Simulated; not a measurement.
wurtzite GaN, (0001) cell, strained to SiC (held in plane at the lattice of SiC): strain -3.92 and -3.92 % in plane, +1.81 % along the normal after relaxing.

```
CELL_PARAMETERS angstrom
      3.09191     0.00000     0.00000
     -1.54595     2.67767     0.00000
      0.00000     0.00000     5.33839
ATOMIC_POSITIONS crystal
  Ga 0.33333 0.66667 0.00466
  N  0.33333 0.66667 0.37134
  Ga 0.66667 0.33333 0.50466
  N  0.66667 0.33333 0.87134
```

Methods: PBE (plane waves to 420 eV, PAW); r2SCAN (plane waves to 500 eV, PAW); PBE with spin-orbit coupling (plane waves to 420 eV, PAW); HSE06 (plane waves to 420 eV, PAW); HSE06 with spin-orbit coupling (plane waves to 420 eV, PAW). Geometries and values that name no level are of the first. Values not marked SOC have no spin–orbit coupling; PBE gaps are too small against experiment. Its k-point mesh 12×12×6, Fermi–Dirac width 0.01 eV. HSE06 ran on meshes of its own (9×9×4, 6×6×3); its edges and gaps are taken over the mesh and over extra points off it, mostly where PBE has its edges.

All levels ran on one geometry.

```csv
level,mesh,gap (eV),valence edge over the mean potential (eV),conduction edge (eV)
PBE,12×12×6,1.79,4.89,6.68
r2SCAN,12×12×6,2.21,4.61,6.82
HSE06,9×9×4,3.07,4.04,7.11
PBE+SOC,12×12×6,1.79,4.89,6.68
HSE06+SOC,6×6×3,3.07,4.05,7.11
```
